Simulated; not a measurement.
We consider cubic perovskite CsCaF₃, described by HSE06 (PAW).

Run with plane-wave cutoff 460 eV, 6×6×6 k mesh, Fermi–Dirac smearing 0.01 eV, scalar-relativistic PAW data made under PBE.

A third-order Birch–Murnaghan fit to the energies gives V0 = 18.792 Å³/atom, B0 = 50.1 GPa, B′ = 4.7.

| V (Å³/atom) | P (GPa) |
|---|---|
| 17.850 | 2.912 |
| 18.320 | 1.357 |
| 18.836 | -0.115 |
| 19.259 | (withheld) |
| 19.729 | (withheld) |

Q: Estimate the withheld pressures from this fit; the answers are the runs' own values.

A: 
- 19.259, P (GPa): -1.160
- 19.729, P (GPa): -2.174

The formula P = (3/2) B0 (x^(7/3) − x^(5/3)) [1 + (3/4)(B′ − 4)(x^(2/3) − 1)] with x = V0/V meets the computed pressures within 0.01 GPa when these rounded values are put in.

Measured, for comparison: bulk modulus 50.9 GPa (room temperature, no zero-point or thermal correction; as tabulated in Vaitheeswaran et al. (2016), arXiv:1609.00541). Computed less measured: bulk modulus -1.6 % (against room or unstated temperature, where such soft solids are markedly softer).

Note: the relaxation could not lower the start's symmetry, so the cell can be a saddle point above a distorted one.

Spin–orbit coupling is not included.

Computed values are for the static lattice.
